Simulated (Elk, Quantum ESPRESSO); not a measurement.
SmBi2BrO4 (P4/mmm, 8 atoms in the cell) computed with different codes at matched settings

Self-consistent single point.

```
CELL_PARAMETERS angstrom
      3.96937     0.00000     0.00000
      0.00000     3.96937     0.00000
      0.00000     0.00000     9.43066
ATOMIC_POSITIONS crystal
  Sm 0.00000 0.00000 0.00000
  Bi 0.50000 0.50000 0.27009
  Bi 0.50000 0.50000 0.72991
  Br 0.00000 0.00000 0.50000
  O  0.50000 0.00000 0.15272
  O  0.50000 0.00000 0.84728
  O  0.00000 0.50000 0.15272
  O  0.00000 0.50000 0.84728
```
Moments meant for the start (each program seeds them in its own way; μB, in the order of the atoms Sm Bi Bi Br O O O O): 5.0 0.0 0.0 0.0 0.0 0.0 0.0 0.0.

All programs got the same cell, k-point mesh and kind of occupations, and the same starting moments (in Elk's words: spinpol = true; swidth = 0.000734986 Ha); potentials, basis and cutoffs are each program's usual ones.

```json
[
 {"code": "Elk", "model": "PBEsol, all-electron FP-LAPW, Elk's shipped species files, default APW+lo basis", "size of the net moment (μB/atom)": "0.62", "cutoff": "rgkmax 7"},
 {"code": "Quantum ESPRESSO", "model": "PBEsol, SSSP 1.1.2 precision (PBE) pseudopotentials", "size of the net moment (μB/atom)": "0.62", "cutoff": "65 Ry"}
]
```

The spread over the programs that give each value: size of the net moment within 0.00 μB/atom.

The starting cell comes from a database of computed structures (which also holds hypothetical and non-ambient phases and stackings), without a prior relaxation at this level. Its lattice was rescaled by a random factor within 2.5 % of one. On Elk's run: Spin-orbit coupling is off. With one magnetic atom in the cell only a parallel order is possible. With U or open f shells several self-consistent states can exist. The f electrons are in the valence without U or exact exchange, which can misplace them near the Fermi level. Spin-orbit terms, which matter for f shells, are left out. Values depend on the basis (sphere radii, cutoffs, local orbitals), which need not be converged. Without a gap this mesh is coarse (it stands for a supercell whose shortest vector is 12 Å).

Task: Why do the programs agree on the net moment, and what cannot be compared?

Result: Both programs find the five parallel 4f spins of Sm³⁺, about 5 μB per cell. Such a whole-number spin moment hardly depends on potentials or basis, so the agreement says little about how well other quantities would match. The zero of total energies and Fermi levels follows the potentials and each program's conventions, so they are not compared here. Elk treats all electrons, but the usual bases taken here (sphere radii, linearisation, local orbitals, empty states) were not tested for convergence, so the values are no reference for the others. Site moments depend on each program's spheres or projections; the total moment of the cell does not.

Left out of this page: unnamed code (with a known weakness of the program); CP2K (failed or unconverged).
